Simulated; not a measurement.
**SrTe: response to strain**

Base system: SrTe in the rock salt structure (space group Fm-3m, No. 225; a = 6.6067 Å). Axes: x, y, z lie along the cube axes.

Strains are applied to the cell and any free atomic positions relax.

Calculations: PBEsol, spin-orbit coupling left out.

Notes on the quantities. energy relative to the base: free energy F.

| uniaxial strain ε_zz (%) | energy relative to the base (meV/atom) |
|---|---|
| -3 | 10.0 |
| -2.5 | 6.8 |
| -2 | 4.2 |
| -1.5 | ? |
| -1 | 1.0 |
| -0.5 | 0.2 |
| 0 | 0.0 |

Task: Fit ΔE = Aε² + Bε³ (ε in %) to the rows shown and predict the withheld row.

Result: Least squares on the printed values gives A = 0.939 and B = -0.058 meV/atom (largest residual 0.0 meV/atom); this predicts 2.3 meV/atom, and the run gives 2.3 meV/atom, in agreement.

Whether these cells are dynamically stable was not tested.
